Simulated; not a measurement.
Surface: beta-cristobalite SiO2(100) with geminal silanols, 2x2 cell, lowest Si atoms H-capped and held; cell 10.3 x 10.3 Å; in-plane lattice constant set by hand; about 5 Å thick over its heavy atoms, 20 atoms held. All values below come from PBE-D3(BJ) (plane waves to 420 eV, PAW). Sampling: 1x1x1 k points. The slab states were run without spin polarisation. A thicker slab, a larger cell or a denser mesh can move such energies by a tenth of an eV or more. Energies are static: no zero-point or thermal part. Relaxed states are local minima reached from one prepared geometry each.

End state of this step: the surface fragment of B2H6 exchanges a second ligand with a neighbouring O-H group. Atoms near the product:

```
atom   x (Å)  y (Å)  z (Å)
-----  -----  -----  -----
O(36)  1.491  0.002  6.625
O(40)  1.755  5.181  6.424
H(41)  2.967  2.658  8.273
O(44)  4.078  0.722  6.810
H(45)  3.131  0.486  6.645
O(50)  4.072  5.753  6.791
B(a0)  2.730  6.009  6.915
B(a1)  2.314  7.509  7.824
H(a2)  2.477  7.384  6.572
H(a3)  2.474  6.346  8.300
H(a5)  2.428  3.101  8.553
H(a6)  3.206  8.198  8.224
H(a7)  1.156  7.782  7.992
```

### Question
What energy does it take to move H2 into the gas, one a cell, with the surface relaxed behind it, and what are its closest contacts before it leaves?

### Answer
0.07 eV. Its closest contact to the surface is H(41) to O(44) at 2.67 Å; no covalent or hydrogen bond holds it, so it is physisorbed.

The cristobalite slab is an idealised model of a hydroxylated silica surface, not a relaxed bulk phase.
